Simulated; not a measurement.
Consider this model of amorphous Si30N41Al.

```yaml
crystal:
  lattice:
    - [9.33928, -0.19428, -0.05108]
    - [-0.19428, 9.25008, 0.03336]
    - [-0.05108, 0.03336, 9.37086]
  atoms:
    - { symbol: Si, position: [0.55422, 0.20347, 0.33192] }
    - { symbol: Si, position: [0.29295, 0.00467, 0.28793] }
    - { symbol: Si, position: [0.35304, 0.43787, 0.29676] }
    - { symbol: Si, position: [0.17257, 0.83857, 0.88995] }
    - { symbol: Si, position: [0.12676, 0.58728, 0.10543] }
    - { symbol: Si, position: [0.57302, 0.67004, 0.48396] }
    - { symbol: Si, position: [0.36565, 0.58680, 0.98723] }
    - { symbol: Si, position: [0.91470, 0.85574, 0.10343] }
    - { symbol: Si, position: [0.42123, 0.24382, 0.85700] }
    - { symbol: Si, position: [0.04495, 0.80292, 0.32006] }
    - { symbol: Si, position: [0.16639, 0.12858, 0.97065] }
    - { symbol: Si, position: [0.95927, 0.21812, 0.69141] }
    - { symbol: Si, position: [0.44204, 0.17009, 0.56134] }
    - { symbol: Si, position: [0.80790, 0.70437, 0.69661] }
    - { symbol: Si, position: [0.43979, 0.96307, 0.00381] }
    - { symbol: Si, position: [0.22868, 0.37349, 0.75578] }
    - { symbol: Si, position: [0.33438, 0.67254, 0.68799] }
    - { symbol: Si, position: [0.12923, 0.77328, 0.57028] }
    - { symbol: Si, position: [0.70420, 0.16198, 0.60460] }
    - { symbol: Si, position: [0.59040, 0.50726, 0.22367] }
    - { symbol: Si, position: [0.67891, 0.23105, 0.90644] }
    - { symbol: Si, position: [0.92739, 0.94139, 0.78494] }
    - { symbol: Si, position: [0.81225, 0.64091, 0.39504] }
    - { symbol: Si, position: [0.10426, 0.28360, 0.23193] }
    - { symbol: Si, position: [0.86566, 0.38503, 0.17061] }
    - { symbol: Si, position: [0.62755, 0.90344, 0.23856] }
    - { symbol: Si, position: [0.86075, 0.09113, 0.35113] }
    - { symbol: Si, position: [0.66457, 0.76027, 0.94503] }
    - { symbol: Si, position: [0.66157, 0.48240, 0.93439] }
    - { symbol: Si, position: [0.55993, 0.88765, 0.72505] }
    - { symbol: N, position: [0.39383, 0.11731, 0.39320] }
    - { symbol: N, position: [0.48148, 0.56074, 0.36746] }
    - { symbol: N, position: [0.27058, 0.98623, 0.94872] }
    - { symbol: N, position: [0.59978, 0.27020, 0.50047] }
    - { symbol: N, position: [0.19195, 0.88099, 0.39792] }
    - { symbol: N, position: [0.75272, 0.34942, 0.03043] }
    - { symbol: N, position: [0.33714, 0.52920, 0.80639] }
    - { symbol: N, position: [0.68125, 0.07623, 0.29453] }
    - { symbol: N, position: [0.73036, 0.85960, 0.08471] }
    - { symbol: N, position: [0.03718, 0.42214, 0.11376] }
    - { symbol: N, position: [0.23410, 0.82520, 0.71919] }
    - { symbol: N, position: [0.03557, 0.10223, 0.81347] }
    - { symbol: N, position: [0.01217, 0.71354, 0.16604] }
    - { symbol: N, position: [0.55771, 0.59025, 0.04682] }
    - { symbol: N, position: [0.93345, 0.94143, 0.27234] }
    - { symbol: N, position: [0.18123, 0.12839, 0.16572] }
    - { symbol: N, position: [0.44293, 0.92471, 0.18560] }
    - { symbol: N, position: [0.21603, 0.69187, 0.98121] }
    - { symbol: N, position: [0.19989, 0.36441, 0.37027] }
    - { symbol: N, position: [0.77138, 0.51333, 0.26237] }
    - { symbol: N, position: [0.67700, 0.77387, 0.36303] }
    - { symbol: N, position: [0.99387, 0.65698, 0.43300] }
    - { symbol: N, position: [0.29519, 0.52372, 0.14733] }
    - { symbol: N, position: [0.25295, 0.28884, 0.92436] }
    - { symbol: N, position: [0.49784, 0.82511, 0.89450] }
    - { symbol: N, position: [0.92651, 0.24811, 0.27807] }
    - { symbol: N, position: [0.06378, 0.37392, 0.66431] }
    - { symbol: N, position: [0.49756, 0.33832, 0.22086] }
    - { symbol: N, position: [0.53004, 0.11939, 0.94650] }
    - { symbol: N, position: [0.55416, 0.04847, 0.64469] }
    - { symbol: N, position: [0.87335, 0.11842, 0.53923] }
    - { symbol: N, position: [0.99265, 0.86965, 0.94044] }
    - { symbol: N, position: [0.75740, 0.62323, 0.86104] }
    - { symbol: N, position: [0.49511, 0.74569, 0.62418] }
    - { symbol: N, position: [0.73438, 0.60301, 0.55953] }
    - { symbol: N, position: [0.23079, 0.61944, 0.54972] }
    - { symbol: N, position: [0.78658, 0.21581, 0.76248] }
    - { symbol: N, position: [0.56468, 0.36240, 0.83858] }
    - { symbol: N, position: [0.96413, 0.80876, 0.65687] }
    - { symbol: N, position: [0.34031, 0.24258, 0.68456] }
    - { symbol: N, position: [0.74217, 0.87216, 0.77499] }
    - { symbol: Al, position: [0.10430, 0.48245, 0.49434] }
```

Methods: PBE, scalar-relativistic without spin-orbit coupling; r2SCAN, scalar-relativistic without spin-orbit coupling; HSE06, scalar-relativistic without spin-orbit coupling. Neutral PBE cell, which sets geometry, pressure and energy: sampling: a 2×2×2 Γ-centred mesh; Fermi-Dirac width 0.02 eV; no spin polarisation. Exact exchange is cut at the faces of this 9 Å cell, which leaves hybrid gaps a finite-size error.

Preparation: random packing, a CHGNet melt and quench, and a DFT relaxation. N atoms were pushed apart during the dynamics, to hinder bonds among them. The hot cell started wider than the set density and was brought back towards it in steps. It is the lowest in DFT energy of 2 quenches. It is a model cell: composition and starting density were chosen by hand, and all elements were melted together. No dispersion term was used. The simulated quench is rapid and tends to freeze in more defects than a deposited or slowly cooled glass has. Values belong to this one cell and scatter from quench to quench. The volume was held where the preparation left it and the shape relaxed.

Problem. Give the pressure, the energy against reference phases and the spacing of the highest filled and lowest empty levels.

Solution. 
```yaml
Pressure on a 2×2×2 Γ-centred mesh: 5.88 GPa
Largest force and stress component on that mesh (the relaxation ran on the zone centre alone): 0.13 eV/Å and 6.0 GPa
Energy relative to beta Si3N4 + wurtzite AlN (lowest mix at this level among the phases computed, not always the ambient ones): 35.9 kJ/mol of atoms
Level gap on a 2×2×2 Γ-centred mesh (PBE): 2.54 eV
Level gap at the zone centre (PBE): 2.58 eV
Level gap at the zone centre (r2SCAN): 2.97 eV
Level gap at the zone centre (HSE06): 3.91 eV
Distance between the nearest levels spread over more than a fifth of the atoms or a third of the atoms of their main element (six at least) (PBE, zone centre): 2.87 eV
```

Problem. At PBE and the zone centre, how localised are the states just below and above the Fermi level (participation number: the atoms over which a state spreads)?

Solution. The highest filled state is spread over 10.9 atoms' worth, largest on N48, with weights by element (charge in smoothed Voronoi cells) N 0.90, Si 0.09, Al 0.00. The lowest empty state is spread over 32.5 atoms' worth, largest on Si11, with weights by element (charge in smoothed Voronoi cells) N 0.51, Si 0.46, Al 0.03.

At PBE the levels at the filled edge of the gap are localised (band-tail or defect states), and the nearest spread-out levels lie 2.9 eV apart at the zone centre.

Cut-offs for bonds: Si-Si 2.60 Å, Si-N 2.20 Å, Si-Al 2.55 Å, N-N 1.70 Å, N-Al 2.30 Å, Al-Al 2.66 Å. Two cations that share two anions don't count as bonded, nor two that share one unless they lie closer than Si-Si 2.38 Å, Si-Al 2.48 Å, Al-Al 2.59 Å.

Added carriers, by PBE, scalar-relativistic without spin-orbit coupling run with an electronic-structure code on the zone centre alone. Charged cells keep the cell fixed and stand in a uniform background, with no image correction, at a width of 0.01 eV; where the count is odd the moment is locked at 1 μB, unless the neutral cell bore moments. Each starts from the undistorted neutral geometry alone. PBE's self-interaction favours spread-out carriers, so it can miss traps that a hybrid finds.

Problem. What happens at PBE when the cell takes an extra electron and the atoms relax?

Solution. Relaxation lowers the charged cell by 0.51 eV. The largest moves are N42 0.58 Å, Si11 0.26 Å, N46 0.24 Å, Si12 0.17 Å. The level that holds the added charge spreads over 5.1 atoms' worth, most on Si11 (weight 0.39): a localised (trapped) carrier, which neighbours of that atom can share. Bonds broken: Si11-N42, Si18-N52. Made neutral again at that geometry, the cell lies +1.08 eV from the neutral start.

Problem. What happens at PBE when the cell takes a hole and the atoms relax?

Solution. Relaxation lowers the charged cell by 0.20 eV. The largest moves are N48 0.22 Å, N43 0.14 Å, N53 0.12 Å, Si7 0.09 Å. The level that was emptied spreads over 7.2 atoms' worth, most on N48 (weight 0.27): a partly localised carrier. No bond crosses its cut-off with a change of over 0.15 Å (metal-metal contacts aside). Made neutral again at that geometry, the cell lies +0.37 eV from the neutral start.
